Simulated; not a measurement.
Hops of point defects in fcc Al, each between lowest sites run for its defect: PBE bands (plane waves to 420 eV, PAW, climbing-image NEB) beside r2SCAN single points (500 eV) at the PBE geometries. Static nuclei, no finite-size correction. The rows are a random draw from the bands that converged and passed our checks of state and shape. Saddle orders were checked for a part of the study's bands only and are not shown. Vacancies start on their lattice site; split forms were not set up.

| Row | Defect | Route | Hop (Å) | Cell and PBE mesh | r2SCAN k-points | PBE barrier x (eV) | r2SCAN barrier y (eV) |
|---|---|---|---|---|---|---|---|
| 1 | Al vacancy, charge 0 | a nearby Al jumps into the vacancy | 2.78 | 32 sites, 4×4×4 shifted | same mesh | 0.59 | 0.71 |
| 2 | Zn-vacancy pair (Zn on Al, Al vacant), charge 0 | a nearby Al jumps into the vacancy (Zn-vacancy distance between ideal sites 2.86 Å throughout) | 2.77 | 32 sites, 4×4×4 shifted | same mesh | 0.56 | 0.67 |
| 3 | Pd-vacancy pair (Pd on Al, Al vacant), charge 0 | Pd changes places with the vacancy (Pd-vacancy distance between ideal sites 2.86 Å throughout) | 3.07 | 32 sites, 3×3×3 shifted | same mesh | 0.77 | 0.83 |
| 4 | Mg-vacancy pair (Mg on Al, Al vacant), charge 0 | Mg changes places with the vacancy (Mg-vacancy distance between ideal sites 2.86 Å throughout) | 2.61 | 32 sites, 3×3×3 shifted | same mesh | 0.45 | 0.55 |
| 5 | In-vacancy pair (In on Al, Al vacant), charge 0 | In changes places with the vacancy (In-vacancy distance between ideal sites 2.86 Å throughout) | 2.33 | 32 sites, 3×3×3 shifted | same mesh | 0.25 | 0.34 |
| 6 | Mo-vacancy pair (Mo on Al, Al vacant), charge 0 | a nearby Al jumps into the vacancy (Mo-vacancy distance between ideal sites 2.86 Å throughout) | 2.58 | 32 sites, 3×3×3 shifted | same mesh | 0.39 | 0.47 |
| 7 | Sn-vacancy pair (Sn on Al, Al vacant), charge 0 | Sn changes places with the vacancy (Sn-vacancy distance between ideal sites 2.86 Å throughout) (strongly reconstructed ends) | 2.26 | 32 sites, 3×3×3 shifted | same mesh | 0.27 | ? |

### Question
Fit a straight line y = a x + b to rows 1 to 6, predict row 7, and compare with the computed value.

### Answer
Means: x̄ = 0.502, ȳ = 0.595 eV. Sums: Sxx = 0.162, Sxy = 0.158 eV². So a = Sxy/Sxx = 0.975 and b = ȳ − a x̄ = 0.106 eV, with a scatter of 0.02 eV about the line. Row 7: 0.975 × 0.27 + 0.106 ≈ 0.37 eV. The computed r2SCAN value is 0.35 eV, -0.02 eV from the line, about as large as the scatter. The line only summarises these rows of one host.
